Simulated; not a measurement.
Starting structure for the (113) surface of germanium, 1 pair of surface atoms bonded, B on one of 4 atoms under the surface, H on every dangling bond (bottom of the slab: built like the top, H on every dangling bond, free).

```
CELL_PARAMETERS angstrom
      8.14587     0.00000     0.00000
      2.03647     6.75420     0.00000
      0.00000     0.00000    30.00000
ATOMIC_POSITIONS crystal
  Ge 0.09679 0.00000 0.31909
  Ge 0.40321 0.00000 0.31909
  Ge 0.40909 0.36364 0.33357
  Ge 0.90909 0.36364 0.33357
  Ge 0.13636 0.45455 0.37698
  Ge 0.63636 0.45455 0.37698
  Ge 0.54545 0.81818 0.39146
  Ge 0.04545 0.81818 0.39146
  Ge 0.27273 0.90909 0.43487
  Ge 0.77273 0.90909 0.43487
  Ge 0.68182 0.27273 0.44935
  Ge 0.18182 0.27273 0.44935
  Ge 0.40909 0.36364 0.49276
  Ge 0.90909 0.36364 0.49276
  Ge 0.81818 0.72727 0.50724
  Ge 0.31818 0.72727 0.50724
  Ge 0.54545 0.81818 0.55065
  Ge 0.04545 0.81818 0.55065
  Ge 0.95455 0.18182 0.56513
  Ge 0.45455 0.18182 0.56513
  B  0.68182 0.27273 0.60854
  Ge 0.18182 0.27273 0.60854
  Ge 0.09091 0.63636 0.62302
  Ge 0.59091 0.63636 0.62302
  Ge 0.81818 0.72727 0.66643
  Ge 0.31818 0.72727 0.66643
  Ge 0.13048 0.09091 0.68091
  Ge 0.82407 0.09091 0.68091
  H  0.05757 0.93942 0.27077
  H  0.47272 0.93942 0.27077
  H  0.38048 0.47809 0.28802
  H  0.88048 0.47809 0.28802
  H  0.84679 0.61282 0.71198
  H  0.34679 0.61282 0.71198
  H  0.16971 0.15149 0.72923
  H  0.75455 0.15149 0.72923
```

Computed with PBE (plane waves to 420 eV, PAW).

Slab: 36 atoms, 13.8 Å thick at the start with caps and adatoms (thin: gaps and levels are the slab's own); k 4x4x1, smearing 0.025 eV, dipole-corrected; 4 atoms held, the rest relaxed; no symmetry held; spin-polarised, no spin-orbit, no U. Held atoms (counted from 1): 13, 14, 15, 16.

Problem. Which atoms move most when this structure relaxes, how far, and what energy is gained?

Solution. the energy falls by 2.16 eV; 1 B–Ge bonds formed. The run ends with a moment of 0.0 μB a cell, a value that depends on the mesh. It is one candidate, not shown to be the stable structure of the face. Moves over a fifth of the largest (Å, atoms counted from 1):

| atom | Δx | Δy | Δz |
|---|---|---|---|
| H36 | -0.20 | 0.18 | -0.67 |
| Ge28 | -0.19 | 0.02 | -0.60 |
| H35 | -0.08 | -0.03 | -0.43 |
| Ge27 | -0.10 | -0.18 | -0.36 |
| Ge24 | -0.02 | -0.33 | -0.13 |
| H29 | -0.13 | -0.11 | 0.27 |
| H33 | 0.02 | 0.26 | -0.12 |
| Ge20 | 0.26 | 0.02 | 0.10 |
| H30 | 0.06 | -0.12 | 0.22 |
| Ge19 | -0.22 | 0.08 | -0.02 |
| Ge23 | -0.09 | -0.18 | -0.13 |
| Ge26 | -0.09 | -0.11 | -0.19 |
| Ge25 | -0.05 | 0.04 | -0.21 |
| Ge22 | -0.04 | -0.15 | -0.15 |
| H34 | -0.12 | -0.02 | -0.15 |
| Ge1 | -0.03 | 0.10 | 0.15 |
| B21 | 0.08 | -0.03 | -0.13 |

Path of the relaxation:

```tsv
step	E − E_final (eV)	largest force component (eV/Å)
1	2.163	1.607
2	0.771	0.789
3	0.263	0.496
4	0.078	0.240
5	0.004	0.064
6	0.000	0.028
7	0.000	0.010
```
